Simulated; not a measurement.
A 120-atom cell of Co on the Ga site in beta Ga2O3, charge +1, off equilibrium (a step of a relaxation). The numbers are results of PBE, PAW (plane waves to 420 eV), not measurements. 2×2×2 shifted k-points, spin-polarised from a moment of 1 μB. The relaxation began from the geometry relaxed at the charge before, with small random moves. Other starts of this defect can end lower.

```
120
Lattice="12.455 0.000 0.002 0.000 9.250 0.000 -2.785 0.000 11.420" Properties=species:S:1:pos:R:3 pbc="T T T"
Ga     0.049     0.009     4.540
Co     1.529     1.569     1.901
Ga     3.277     0.026     3.929
Ga     4.798     1.557     1.186
Ga     6.239     1.542     4.538
Ga     7.766    -0.001     1.790
Ga     9.526     1.541     3.916
Ga    11.107    -0.020     1.173
O     -1.014     1.537     4.215
O      1.861     0.082     0.675
O      1.343     0.044     3.207
O      3.397     1.561     2.441
O      2.942     1.566     5.064
O      5.805     0.011     1.462
O      5.235    -0.002     4.241
O      8.102     1.542     0.626
O      7.608     1.536     3.218
O      9.698     0.000     2.485
O      9.177    -0.009     5.084
O     12.136     1.547     1.453
Ga    -1.345     0.006    10.302
Ga     0.134     1.539     7.513
Ga     1.895    -0.007     9.619
Ga     3.425     1.538     6.885
Ga     4.843     1.544    10.246
Ga     6.366    -0.002     7.510
Ga     8.127     1.542     9.632
Ga     9.657    -0.006     6.883
O     -2.392     1.524     9.970
O      0.483    -0.004     6.334
O     -0.028    -0.004     8.944
O      2.058     1.539     8.187
O      1.546     1.552    10.815
O      4.421    -0.004     7.172
O      3.842    -0.008     9.948
O      6.722     1.543     6.334
O      6.212     1.538     8.931
O      8.289    -0.009     8.204
O      7.794     0.005    10.808
O     10.647     1.539     7.169
Ga     0.024     3.051     4.504
Ga     1.520     4.594     1.811
Ga     3.331     3.069     3.909
Ga     4.818     4.617     1.177
Ga     6.234     4.624     4.539
Ga     7.763     3.083     1.790
Ga     9.526     4.621     3.910
Ga    11.113     3.064     1.158
O     -0.981     4.618     4.240
O      1.865     3.036     0.644
O      1.392     3.052     3.169
O      3.424     4.606     2.492
O      2.939     4.623     5.081
O      5.802     3.071     1.464
O      5.239     3.082     4.244
O      8.098     4.627     0.620
O      7.607     4.622     3.217
O      9.694     3.073     2.482
O      9.175     3.088     5.084
O     12.073     4.609     1.446
Ga    -1.363     3.065    10.321
Ga     0.140     4.618     7.507
Ga     1.902     3.087     9.618
Ga     3.422     4.618     6.884
Ga     4.840     4.622    10.250
Ga     6.373     3.087     7.510
Ga     8.138     4.624     9.633
Ga     9.653     3.086     6.883
O     -2.369     4.611     9.983
O      0.488     3.078     6.327
O     -0.029     3.080     8.939
O      2.056     4.619     8.193
O      1.553     4.618    10.799
O      4.429     3.079     7.176
O      3.842     3.079     9.947
O      6.718     4.629     6.335
O      6.213     4.630     8.935
O      8.292     3.086     8.198
O      7.798     3.077    10.811
O     10.654     4.624     7.180
Ga     0.014     6.168     4.538
Ga     1.522     7.710     1.817
Ga     3.290     6.168     3.911
Ga     4.824     7.706     1.174
Ga     6.234     7.710     4.537
Ga     7.756     6.163     1.799
Ga     9.535     7.712     3.914
Ga    11.057     6.164     1.172
O     -0.975     7.716     4.239
O      1.901     6.166     0.628
O      1.377     6.167     3.228
O      3.488     7.725     2.491
O      2.936     7.708     5.087
O      5.816     6.170     1.468
O      5.241     6.168     4.249
O      8.100     7.708     0.619
O      7.609     7.712     3.222
O      9.687     6.167     2.489
O      9.187     6.160     5.084
O     12.059     7.696     1.436
Ga    -1.379     6.169    10.248
Ga     0.131     7.711     7.505
Ga     1.899     6.160     9.630
Ga     3.422     7.710     6.875
Ga     4.840     7.706    10.250
Ga     6.365     6.167     7.510
Ga     8.136     7.708     9.632
Ga     9.650     6.168     6.882
O     -2.369     7.722     9.980
O      0.483     6.166     6.341
O     -0.014     6.161     8.931
O      2.062     7.707     8.193
O      1.547     7.703    10.800
O      4.422     6.170     7.168
O      3.842     6.169     9.954
O      6.716     7.703     6.338
O      6.216     7.707     8.940
O      8.291     6.163     8.203
O      7.792     6.170    10.798
O     10.648     7.707     7.177
```

### Question
Which atoms (counted from 1) feel the largest forces, and how much energy is released by the end of this relaxation?

### Answer

```json
[
 {"atom": "Ga61", "Fx": "-0.46", "Fy": "-0.07", "Fz": "-1.84", "size (eV/Å)": "1.90"},
 {"atom": "O50", "Fx": "0.30", "Fy": "-0.54", "Fz": "1.64", "size (eV/Å)": "1.75"},
 {"atom": "Ga1", "Fx": "-1.21", "Fy": "-0.12", "Fz": "0.54", "size (eV/Å)": "1.33"},
 {"atom": "Ga48", "Fx": "-1.10", "Fy": "0.52", "Fz": "0.29", "size (eV/Å)": "1.26"},
 {"atom": "Co2", "Fx": "-0.05", "Fy": "-0.47", "Fz": "-1.12", "size (eV/Å)": "1.22"},
 {"atom": "O11", "Fx": "0.72", "Fy": "0.40", "Fz": "-0.74", "size (eV/Å)": "1.11"}
]
```
Relaxation lowers the energy by 0.51 eV.
